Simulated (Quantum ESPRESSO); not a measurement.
# Quick settings and what they miss: Hf (P-1, 2 atoms in the cell)

Self-consistent single point.

```yaml
crystal:
  lattice:
    - [3.19238, 0.00000, 0.00000]
    - [-1.59619, 2.76468, 0.00000]
    - [0.00000, 0.00000, 5.04504]
  atoms:
    - { symbol: Hf, position: [0.34088, 0.66158, 0.25378] }
    - { symbol: Hf, position: [0.65912, 0.33842, 0.74622] }
```

Method: LDA (PZ), GBRV 1.5 ultrasoft (LDA) pseudopotentials (plane waves; Quantum ESPRESSO).

Base settings: ecutwfc = 40 Ry; ecutrho = 320 Ry; occupations = smearing; smearing = gauss; degauss = 0.019992 Ry; potentials = {Hf: hf_lda_v1.uspp.F.UPF}; K_POINTS = automatic 11 11 6 0 0 0; conv_thr = 1e-09 Ry.

Tight run (finer mesh or higher cutoff; not a proven limit): ecutwfc: 40 Ry → 56 Ry; ecutrho: 320 Ry → 448 Ry; conv_thr: 1e-09 Ry → 7.3e-11 Ry; K_POINTS: automatic 11 11 6 0 0 0 → automatic 15 15 9 0 0 0. It gave Fermi level (on the code's own zero) 14.48 eV; pressure -6.65 GPa; largest force (vector length) 0.164 eV/Å.

Quick runs, as changes from the base:
- A: the base itself
- B: ecutwfc: 40 Ry → 24 Ry; ecutrho: 320 Ry → 192 Ry; smearing: gauss → fd; degauss: 0.019992 Ry → 0.0147 Ry; K_POINTS: automatic 11 11 6 0 0 0 → automatic 6 6 6 0 0 0
- C: ecutwfc: 40 Ry → 28 Ry; ecutrho: 320 Ry → 224 Ry; smearing: gauss → mp; degauss: 0.019992 Ry → 0.0147 Ry; conv_thr: 1e-09 Ry → 7.3e-06 Ry; K_POINTS: automatic 11 11 6 0 0 0 → automatic 8 8 8 0 0 0
- D: ecutwfc: 40 Ry → 32 Ry; ecutrho: 320 Ry → 256 Ry; conv_thr: 1e-09 Ry → 7.3e-06 Ry; K_POINTS: automatic 11 11 6 0 0 0 → automatic 6 6 6 0 0 0
- E: K_POINTS: automatic 11 11 6 0 0 0 → automatic 4 4 4 1 1 1
- F: ecutwfc: 40 Ry → 32 Ry; ecutrho: 320 Ry → 256 Ry; smearing: gauss → cold; degauss: 0.019992 Ry → 0.0147 Ry; conv_thr: 1e-09 Ry → 7.3e-06 Ry; K_POINTS: automatic 11 11 6 0 0 0 → automatic 2 2 2 1 1 1

Energies are extrapolated to zero smearing width, which holds to low order in the width alone (under cold and Methfessel-Paxton smearing the free energy itself is taken).

Dashes: time of B, D, F, under 30 s; pressure of C, D, F, not trusted under this conv_thr with d or f elements.

The count of work is k-points × plane waves × bands × iterations; it is no time. Core times come from one kind of shared machine and are given to one figure; runs under 30 s give none.

The starting cell comes from a database of computed structures (which also holds hypothetical and non-ambient phases and stackings), without a prior relaxation at this level. Its atoms were displaced at random from the sites of space group no. 194. In the base run, with a pressure of about -7 GPa the cell is away from its equilibrium volume at this level.

| run | energy less tight (meV/atom) | pressure less tight (GPa) | largest miss in a force vector (eV/Å) | count of work / tight | core time / tight (rough) |
|---|---|---|---|---|---|
| A | 18.7 | -0.78 | 0.001 | 0.22 | 0.2 |
| B | 115.7 | -1.92 | 0.027 | 0.031 | – |
| C | 75.0 | – | 0.043 | 0.061 | 0.08 |
| D | 79.3 | – | 0.048 | 0.033 | – |
| E | 24.1 | -0.55 | 0.029 | 0.057 | 0.08 |
| F | 296.4 | – | 0.141 | 0.0034 | – |

Among the runs at the tight run's level, the energy misses run from 18.7 to 296.4 meV/atom.
